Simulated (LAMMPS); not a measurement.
System: 19 independent impacts of a 500 eV C atom on a fresh (001) slab of C (diamond structure) at 300 K, 7° from the normal (azimuth 22°), each followed for 5.9 ps in a slab 49 Å deep.

Method: classical MD, pair style tersoff/zbl, file SiC.tersoff.zbl, run in LAMMPS.

Task: Estimate the spread of depth, the vacant sites per ion below 4 Å, the mean depth of the ions that stopped in the slab, the extra atoms per ion below 4 Å, the sputter yield for this model.

Result: spread of depth: 2.7 Å; vacant sites per ion below 4 Å: 1.6 ± 0.2; mean depth of the ions that stopped in the slab: 7.5 ± 0.6 Å; extra atoms per ion below 4 Å: 3.1 ± 0.2; sputter yield: 0.2 ± 0.1 atoms/ion.

Caution: no electronic stopping, which lengthens ranges. Caution: depths under zero lie above the old surface, the extra atoms can include the ion, and sites are counted after a short relaxation. Caution: the (001) face starts bulk-cut, without dimer rows.
